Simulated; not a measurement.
We look at the energy of the reaction as written. Reaction: cell B + 1/2 O2 (gas) → cell A. The sign is products less reactants.

Cell A: a periodic cell of Al2O3 (corundum, R-3c) with one extra O atom, which shares a lattice oxygen's site as a peroxide-like O–O pair (a neutral split interstitial), composition Al48O73, 80.1 Å² in cross-section and 13.2 Å long, its in-plane vectors held at the host's; spin state with PBE: run without spin, k-point mesh 3×3×2.
```xyz
121
Lattice="9.6175 0.0000 0.0000 -4.8087 8.3290 0.0080 0.0000 0.0126 13.1653" Properties=species:S:1:pos:R:3 pbc="T T T"
Al    -0.0009    -0.0086     1.9213
Al     2.4087     1.3958     2.4260
Al    -0.0048     2.7728     0.2448
Al    -0.0407     2.7298     4.0719
Al     2.4434     1.2828     6.3636
Al    -0.0407     2.8334     6.9046
Al     4.8119     8.3183     4.6384
Al     0.0047     0.0129     8.5231
Al    -0.0048     2.7904    10.7317
Al    -0.0029     0.0127    11.2115
Al     2.4170     1.4060     9.0407
Al     2.4016     1.3931    12.9115
O      3.3235     0.0101     3.2971
O      3.8747     1.3815     1.0866
O     -1.6850     2.8830     3.2756
O      1.6646     2.6633     1.0915
O      0.6924     1.2270     3.1934
O      1.6720     0.1055     1.0735
O      0.9402     1.4051     7.6525
O      1.5854     2.2336     4.9937
O      3.1374     0.0886     7.6866
O     -0.7327     4.0451     5.4928
O      3.1918     2.6356     7.7517
O     -0.7327     1.5181     5.4837
O     -1.4750     2.7879    12.0709
O      1.4720     0.0155     9.8660
O      0.7331     1.5122    12.0631
O     -0.7339     1.2916     9.8671
O      0.7331     4.0636    12.0787
O      1.6646     2.8999     9.8850
Al    -2.4105     4.1659     1.9468
Al     0.0047     5.5503     2.4534
Al    -2.4016     6.9382     0.2475
Al    -2.4062     6.9288     4.1501
Al     0.0031     5.5739     6.3461
Al    -2.4148     6.9038     6.8363
Al    -2.4020     4.1620     4.6436
Al    -2.4189     4.1827     8.5529
Al    -2.4083     6.9536    10.7312
Al    -2.4067     4.1766    11.2283
Al    -0.0009     5.5718     9.0551
Al    -0.0029     5.5631    12.9303
O      0.9402     4.1581     3.3240
O      1.4720     5.5477     1.1105
O      5.5447     7.0389     3.2947
O     -0.7381     6.8232     1.1063
O     -1.6617     5.4341     3.2992
O     -0.7339     4.2716     1.1093
O     -1.4822     5.5570     7.6925
O     -0.9283     6.9407     5.4896
O      0.6924     4.3362     7.7830
O     -3.1447     8.1309     5.5074
O      0.7359     6.8533     7.6898
O     -3.1371     5.6384     5.4978
O     -3.8793     6.9524    12.0655
O     -0.9454     4.1805     9.8987
O     -1.6704     5.6766    12.0792
O     -3.1476     5.4533     9.8827
O     -1.6694     8.2241    12.0700
O     -0.7377     7.0641     9.8887
Al     4.8004    -0.0022     1.9460
Al     7.1986     1.3805     2.4235
Al     4.8066     2.7761     0.2466
Al     4.8118     2.7856     4.1350
Al     7.2155     1.4012     6.3329
Al     4.8118     2.7776     6.8415
Al     4.8084     0.0081     4.6342
Al     4.8138     0.0083     8.5367
Al     4.8066     2.7871    10.7299
Al     4.8095     0.0102    11.2233
Al     7.2070     1.3973     9.0297
Al     7.2108     1.3992    12.9135
O      3.3265     8.3352     3.2920
O      8.6721     1.3827     1.0778
O      3.1918     2.9276     3.2247
O      6.4711     2.6636     1.0944
O      5.5383     1.2777     3.2868
O      6.4699     0.1098     1.0938
O      5.7491     1.3937     7.6904
O      6.2843     2.7816     5.4882
O      7.9558     0.1291     7.6772
O      4.0944     4.0657     5.4676
O      7.9325     2.6802     7.7009
O      4.0944     1.4975     5.5089
O      3.3335     2.7879    12.0709
O      6.2830     0.0088     9.8801
O      5.5439     1.5128    12.0706
O      4.0771     1.2738     9.8912
O      5.5439     4.0630    12.0713
O      6.4711     2.8996     9.8821
Al     2.4170     4.1572     1.9357
Al     4.8138     5.5549     2.4398
Al     2.4004     6.9386     0.2532
Al     2.3939     6.9883     4.1482
Al     4.8084     5.5551     6.3423
Al     2.4026     6.9634     6.8344
Al     2.4434     4.2804     4.6129
Al     2.4087     4.1674     8.5504
Al     2.4071     6.9540    10.7369
Al     2.4016     4.1827    11.2303
Al     4.8004     5.5654     9.0305
Al     4.8095     5.5656    12.9186
O      5.7491     4.1695     3.2861
O      6.2830     5.5544     1.0964
O      0.7275     7.0650     3.2920
O      4.0710     6.8280     1.0958
O      3.1374     5.4746     3.2898
O      4.0771     4.2894     1.0853
O      3.3235     5.5531     7.6794
O      3.8805     6.9515     5.4949
O      5.5383     4.2855     7.6897
O      1.6717     8.2537     5.4867
O      5.5362     6.8272     7.6925
O      1.6641     5.7613     5.4771
O      0.9295     6.9524    12.0844
O      3.8747     4.1817     9.8899
O      3.1394     5.6807    12.0798
O      1.6720     5.4577     9.9030
O      3.1383     8.2282    12.0706
O      4.0706     7.0690     9.8782
O      1.5854     3.3296     5.9828
```

Cell B: a cell of composition Al48O72, 3.87 g/cm³, the defect-free supercell of Al2O3 (corundum, R-3c) at its PBE lattice; spin state with PBE: run without spin, k-point mesh 3×3×2.
```xyz
120
Lattice="9.6175 0.0000 0.0000 -4.8087 8.3290 0.0000 0.0000 0.0000 13.1234" Properties=species:S:1:pos:R:3 pbc="T T T"
Al     0.0000     0.0000     1.9410
Al     2.4044     1.3882     2.4335
Al     0.0000     2.7763     0.2463
Al     0.0000     2.7763     4.1282
Al     2.4044     1.3882     6.3154
Al     0.0000     2.7763     6.8080
Al     0.0000     0.0000     4.6208
Al     0.0000     0.0000     8.5027
Al     0.0000     2.7763    10.6899
Al     0.0000     0.0000    11.1825
Al     2.4044     1.3882     8.9952
Al     2.4044     1.3882    12.8772
O      3.3366     0.0000     3.2809
O      3.8765     1.3882     1.0936
O     -1.6683     2.8896     3.2809
O      1.6683     2.6631     1.0936
O      0.7361     1.2749     3.2809
O      1.6683     0.1132     1.0936
O      0.9322     1.3882     7.6553
O      1.4721     2.7763     5.4681
O      3.1404     0.1132     7.6553
O     -0.7361     4.0512     5.4681
O      3.1404     2.6631     7.6553
O     -0.7361     1.5014     5.4681
O     -1.4721     2.7763    12.0298
O      1.4721     0.0000     9.8426
O      0.7361     1.5014    12.0298
O     -0.7361     1.2749     9.8426
O      0.7361     4.0512    12.0298
O      1.6683     2.8896     9.8426
Al    -2.4044     4.1645     1.9410
Al     0.0000     5.5527     2.4335
Al    -2.4044     6.9408     0.2463
Al    -2.4044     6.9408     4.1282
Al     0.0000     5.5527     6.3154
Al    -2.4044     6.9408     6.8080
Al    -2.4044     4.1645     4.6208
Al    -2.4044     4.1645     8.5027
Al    -2.4044     6.9408    10.6899
Al    -2.4044     4.1645    11.1825
Al     0.0000     5.5527     8.9952
Al     0.0000     5.5527    12.8772
O      0.9322     4.1645     3.2809
O      1.4721     5.5527     1.0936
O      5.5448     7.0541     3.2809
O     -0.7361     6.8276     1.0936
O     -1.6683     5.4394     3.2809
O     -0.7361     4.2777     1.0936
O     -1.4721     5.5527     7.6553
O     -0.9322     6.9408     5.4681
O      0.7361     4.2777     7.6553
O     -3.1404     8.2157     5.4681
O      0.7361     6.8276     7.6553
O     -3.1404     5.6659     5.4681
O     -3.8765     6.9408    12.0298
O     -0.9322     4.1645     9.8426
O     -1.6683     5.6659    12.0298
O     -3.1404     5.4394     9.8426
O     -1.6683     8.2157    12.0298
O     -0.7361     7.0541     9.8426
Al     4.8087     0.0000     1.9410
Al     7.2131     1.3882     2.4335
Al     4.8087     2.7763     0.2463
Al     4.8087     2.7763     4.1282
Al     7.2131     1.3882     6.3154
Al     4.8087     2.7763     6.8080
Al     4.8087     0.0000     4.6208
Al     4.8087     0.0000     8.5027
Al     4.8087     2.7763    10.6899
Al     4.8087     0.0000    11.1825
Al     7.2131     1.3882     8.9952
Al     7.2131     1.3882    12.8772
O      3.3366     8.3290     3.2809
O      8.6853     1.3882     1.0936
O      3.1404     2.8896     3.2809
O      6.4770     2.6631     1.0936
O      5.5448     1.2749     3.2809
O      6.4770     0.1132     1.0936
O      5.7410     1.3882     7.6553
O      6.2809     2.7763     5.4681
O      7.9492     0.1132     7.6553
O      4.0727     4.0512     5.4681
O      7.9492     2.6631     7.6553
O      4.0727     1.5014     5.4681
O      3.3366     2.7763    12.0298
O      6.2809     0.0000     9.8426
O      5.5448     1.5014    12.0298
O      4.0727     1.2749     9.8426
O      5.5448     4.0512    12.0298
O      6.4770     2.8896     9.8426
Al     2.4044     4.1645     1.9410
Al     4.8087     5.5527     2.4335
Al     2.4044     6.9408     0.2463
Al     2.4044     6.9408     4.1282
Al     4.8087     5.5527     6.3154
Al     2.4044     6.9408     6.8080
Al     2.4044     4.1645     4.6208
Al     2.4044     4.1645     8.5027
Al     2.4044     6.9408    10.6899
Al     2.4044     4.1645    11.1825
Al     4.8087     5.5527     8.9952
Al     4.8087     5.5527    12.8772
O      5.7410     4.1645     3.2809
O      6.2809     5.5527     1.0936
O      0.7361     7.0541     3.2809
O      4.0727     6.8276     1.0936
O      3.1404     5.4394     3.2809
O      4.0727     4.2777     1.0936
O      3.3366     5.5527     7.6553
O      3.8765     6.9408     5.4681
O      5.5448     4.2777     7.6553
O      1.6683     8.2157     5.4681
O      5.5448     6.8276     7.6553
O      1.6683     5.6659     5.4681
O      0.9322     6.9408    12.0298
O      3.8765     4.1645     9.8426
O      3.1404     5.6659    12.0298
O      1.6683     5.4394     9.8426
O      3.1404     8.2157    12.0298
O      4.0727     7.0541     9.8426
```

Reference: an isolated O2 molecule (triplet) in a box of 11 × 11 × 13 Å.

Plane-wave PAW calculations with the program, its default PAW set, cutoff 420 eV, 500 eV for r2SCAN. The structures are at rest with PBE, within the held lattices; other levels are single points on them. HSE06 runs on coarser k-point meshes, mended by the PBE difference between the two meshes. Neutral cells; Fermi-Dirac smearing of at most 0.05 eV in the solids, energies taken to zero width. The lattices are those relaxed with PBE or held as stated, so at other levels the solids can be strained, which adds to the spread. Larger cells are relaxed from a start prepared with the learned potential CHGNet, on a coarser mesh till forces fall under 0.03 eV/Å, which some starts already meet. A dispersion term (D3(BJ), or D4 for r2SCAN) was computed beside these levels and is taken off wherever the name lacks it. The PAW files were made for PBE and serve at the other functionals too. Space groups of crystals are read within 0.01 Å. No zero-point or thermal terms. No structure search was made; lower ones may exist. No correction for cell size. Cell A has symmetry C2 within 0.02 Å and got no random move, so less symmetric positions, which may lie lower, weren't tried. Cell B has symmetry R-3c within 0.02 Å and got no random move, so less symmetric positions, which may lie lower, weren't tried.

What is the computed value (HSE06)?

3.84 eV, for cell B + 1/2 O2 (gas) → cell A.

List the value at the remaining levels and say how far they part.


```csv
Functional,value (eV),less HSE06
PBE,3.73,-0.11
r2SCAN,3.72,-0.12
```

The levels shown span 0.12 eV, from r2SCAN (3.72) to HSE06 (3.84).
